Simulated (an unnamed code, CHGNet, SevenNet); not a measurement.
**Enthalpy of formation of AlB2-type TiB2: levels of theory against measurement**

Reference value: -1.091 ± 0.03 eV/atom (measured, 298 K, copied from a table, unchecked, no zero-point or thermal correction; as tabulated in Wang et al. (2021), doi:10.1038/s41598-021-94550-5).

| level (code) | value (eV/atom) | difference (eV/atom) |
|---|---|---|
| CHGNet-r²SCAN (CHGNet) | -1.068 | +0.023 |
| SevenNet-0 (SevenNet) | -1.096 | -0.005 |
| SevenNet-l3i5 (SevenNet) | -1.078 | +0.013 |
| LDA (unnamed code) | -1.152 | -0.061 |
| PBE (unnamed code) | -1.067 | +0.024 |
| PBEsol (unnamed code) | -1.131 | -0.040 |
| PBE-D3(BJ) (unnamed code) | -1.149 | -0.058 |
| PBE-D4 (unnamed code) | -1.198 | -0.107 |
| rVV10 (unnamed code) | -0.996 | +0.095 |
| r²SCAN (unnamed code) | -1.122 | -0.031 |
| HSE06 (unnamed code) | -1.164 | -0.073 |
| PBE0 (unnamed code) | -1.161 | -0.070 |

Leaving aside CHGNet-r²SCAN, SevenNet-0, SevenNet-l3i5, which are trained on DFT data: PBE (+0.024 eV/atom) is nearest, but the levels listed next can't be ranked clearly behind it with a margin of 0.050 eV/atom (twice that across the reference) picked here for doubts on the reference and the settings, and for temperature and zero-point motion: r²SCAN (-0.031 eV/atom), PBEsol (-0.040 eV/atom), PBE-D3(BJ) (-0.058 eV/atom), LDA (-0.061 eV/atom), PBE0 (-0.070 eV/atom), HSE06 (-0.073 eV/atom), PBE-D4 (-0.107 eV/atom). Exact exchange (HSE06, PBE0) brings no clear gain over PBE, PBEsol or r²SCAN here.

The reference has no zero-point or thermal correction, while the calculations are for a static lattice, so the differences are not the levels' errors alone.  CHGNet-r²SCAN, SevenNet-0, SevenNet-l3i5, LDA, PBE, PBEsol, PBE-D3(BJ), PBE-D4, rVV10, r²SCAN, HSE06, PBE0: an element's reference phase differs from the standard state of thermochemical tables. HSE06, PBE0: hybrids on metals are sensitive to the k mesh and can open a false gap. Values are at the level's own relaxed cell, except that PBE0 is at the r²SCAN cell and HSE06's boron reference was not relaxed under HSE06. The unnamed code's density-functional and Hartree–Fock values are scalar-relativistic unless marked +SOC, with PAW data made under PBE.

Machine-learned potentials (CHGNet-r²SCAN, SevenNet-0, SevenNet-l3i5) are trained on DFT data, which may include these solids.

Differences are worked out from the printed values.

The unnamed code is a first-principles code.
